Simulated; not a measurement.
A computed series for ZnS: response to strain

Start from ZnS in the zinc blende structure (space group F-43m, No. 216).

```
ZnS
1.0
    0.00000     2.67832     2.67832
    2.67832     0.00000     2.67832
    2.67832     2.67832     0.00000
Zn S
1 1
Direct
  0.00000   0.00000   0.00000
  0.25000   0.25000   0.25000
```

Cartesian axes are those of the cell as printed.

Strains are applied to the cell and any free atomic positions relax; under biaxial strain the out-of-plane vector relaxes too.

The values are results of PBEsol (PAW, no spin-orbit coupling), not measurements.

Notes on the quantities. in-plane stress: mean in-plane stress (compression positive).

| case | ratio −ε⊥/ε∥ | band gap | in-plane stress |
|---|---|---|---|
| base | – | 2.09 eV | – |
| biaxial strain −3.00 %, plane normal [001], relaxed out of plane | 1.18 | 2.09 eV | +3.1 GPa |
| biaxial strain −2.50 %, plane normal [001], relaxed out of plane | 1.19 | 2.09 eV | +2.5 GPa |
| biaxial strain −2.00 %, plane normal [001], relaxed out of plane | 1.19 | 2.09 eV | +2.0 GPa |
| biaxial strain −1.50 %, plane normal [001], relaxed out of plane | 1.19 | 2.09 eV | +1.5 GPa |
| biaxial strain −0.50 %, plane normal [001], relaxed out of plane | – | 2.09 eV | +0.5 GPa |
| biaxial strain +1.00 %, plane normal [001], relaxed out of plane | 1.23 | 2.00 eV | -0.9 GPa |
| biaxial strain +2.00 %, plane normal [001], relaxed out of plane | 1.24 | (withheld) | (withheld) |
| biaxial strain +2.50 %, plane normal [001], relaxed out of plane | 1.24 | 1.88 eV | -2.2 GPa |
| biaxial strain +3.00 %, plane normal [001], relaxed out of plane | 1.24 | 1.84 eV | -2.6 GPa |

Question: Complete the table.

Answer: 
- biaxial strain +2.00 %, plane normal [001], relaxed out of plane, band gap: 1.92 eV
- biaxial strain +2.00 %, plane normal [001], relaxed out of plane, in-plane stress: -1.8 GPa

No phonon test of stability was made.
